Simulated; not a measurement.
(In,Ga)2O3: Ga3In5O12

A 40-atom cell of (In,Ga)2O3 started in the bixbyite structure, site fractions In 0.625, Ga 0.375, short-range order +0.02 in the first shell of the mixed sites (0 is random, a negative value favours unlike neighbours), space group P1 at the end.

The mixing enthalpy is taken against the end members in the bixbyite type (which need not be the stable form of Ga2O3), relaxed in the same cell and mesh.

These are PBE (plane waves to 420 eV, PAW) values and carry that method's errors. No spin–orbit coupling; PBE gaps are too small against experiment. Its k-point mesh 3×3×3, Fermi–Dirac width 0.01 eV.

| Property | Value |
|---|---|
| volume per atom | 12.36 Å³ |
| In–O bonds | 2.199 Å on average, from 2.093 to 2.323 (60) |
| Ga–O bonds | 2.063 Å on average, from 1.937 to 2.247 (35) |
| mixing enthalpy per site of the mixed sublattice | 88 meV |
| departure of the mean lattice parameter from Vegard's line | under 0.15 %, inside the noise of the relaxations |
| PBE gap over the mesh and listed points off it | 1.13 eV |

```
CELL_PARAMETERS angstrom
     -4.94373     4.98908     4.96535
      4.99559    -4.98315     5.01129
      4.94289     4.98229    -4.95941
ATOMIC_POSITIONS crystal
  In 0.49482 0.00103 0.99977
  Ga 0.48782 0.47790 0.48985
  In 0.00245 0.50379 0.00154
  In 0.00995 0.00525 0.50398
  In 0.71460 0.46382 0.25441
  Ga 0.73661 0.27979 0.53159
  Ga 0.25114 0.21745 0.96915
  In 0.52794 0.74680 0.28504
  In 0.97789 0.25387 0.22237
  In 0.77725 0.03539 0.74479
  In 0.74762 0.77501 0.02595
  Ga 0.46619 0.24705 0.71738
  Ga 0.26047 0.73305 0.47206
  In 0.02596 0.74597 0.77636
  In 0.27805 0.52390 0.73803
  Ga 0.22714 0.97620 0.25448
  O  0.50282 0.23572 0.95517
  O  0.45880 0.21906 0.44629
  O  0.26771 0.02017 0.05089
  O  0.01393 0.47269 0.73777
  O  0.24059 0.27363 0.75284
  O  0.43950 0.44555 0.22371
  O  0.73897 0.23205 0.28815
  O  0.99899 0.96339 0.73327
  O  0.77171 0.72847 0.26798
  O  0.54308 0.51442 0.75801
  O  0.73245 0.99659 0.96188
  O  0.98825 0.52843 0.26280
  O  0.52176 0.76284 0.54386
  O  0.25829 0.76640 0.70925
  O  0.96917 0.73750 0.00200
  O  0.26095 0.97494 0.52147
  O  0.74611 0.53540 0.54026
  O  0.48313 0.75664 0.02798
  O  0.05335 0.27470 0.00185
  O  0.76028 0.04898 0.49046
  O  0.24633 0.45414 0.45955
  O  0.27423 0.75782 0.23731
  O  0.02979 0.04412 0.27478
  O  0.71393 0.27009 0.76572
```
